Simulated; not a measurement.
**MoSe2, response to strain**

The parent structure is MoSe2 in the 2H-MoS2 type structure (space group P6_3/mmc, No. 194; a = 3.228 Å, c = 12.346 Å; layered, stacked along the Cartesian z axis). Axes: x lies along a and z along c of the hexagonal cell.

Strains are applied to the cell and any free atomic positions relax.

The values are results of DFT with PBEsol-D3(BJ), PAW potentials and a 420 eV plane-wave cutoff, no spin-orbit coupling, earlier PAW set, not measurements.

Notes on the quantities. energy relative to the base: free energy F.

| change | volume per atom | energy relative to the base | band gap |
|---|---|---|---|
| base | 18.56 Å³ | 0 meV/atom | 0.54 eV |
| isotropic strain +1.34 % | 19.32 Å³ | [?] | [?] |
| isotropic strain +3.28 % | 20.45 Å³ | +38 meV/atom | 0.72 eV |
| uniaxial strain ε_zz = +4.87 % | 19.47 Å³ | +11 meV/atom | 0.83 eV |

Q: Fill in the withheld entries from the trend.

A: 
- isotropic strain +1.34 %, energy relative to the base: +6.9 meV/atom
- isotropic strain +1.34 %, band gap: 0.62 eV

No phonon test of stability was made.
